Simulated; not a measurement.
**Response to strain in BeS**

Consider BeS in the zinc blende structure (space group F-43m, No. 216; a = 4.876 Å). Axes: x, y, z lie along the cube axes.

Strains are applied to the cell and any free atomic positions relax; under biaxial strain the out-of-plane vector relaxes too.

The values are results of an electronic-structure code, PBE, PAW, cutoff 420 eV, no spin-orbit coupling, not measurements.

Candidates:
(a) biaxial strain +0.65 %, plane normal [111], relaxed out of plane
(b) isotropic strain +1.41 %
(c) biaxial strain +4.83 %, plane normal [111], relaxed out of plane
(d) isotropic strain +2.97 %

For the base:

```
Item        Value
--------  -------
Band gap  3.15 eV
```

Problem. Order them by band gap, lowest first.

Solution. (c) biaxial strain +4.83 %, plane normal [111], relaxed out of plane (3.04 eV), (a) biaxial strain +0.65 %, plane normal [111], relaxed out of plane (3.13 eV), (b) isotropic strain +1.41 % (3.23 eV), (d) isotropic strain +2.97 % (3.32 eV)

Gaps are Kohn–Sham eigenvalue differences; semilocal functionals usually give less than the measured gap. Whether these cells are dynamically stable was not tested.
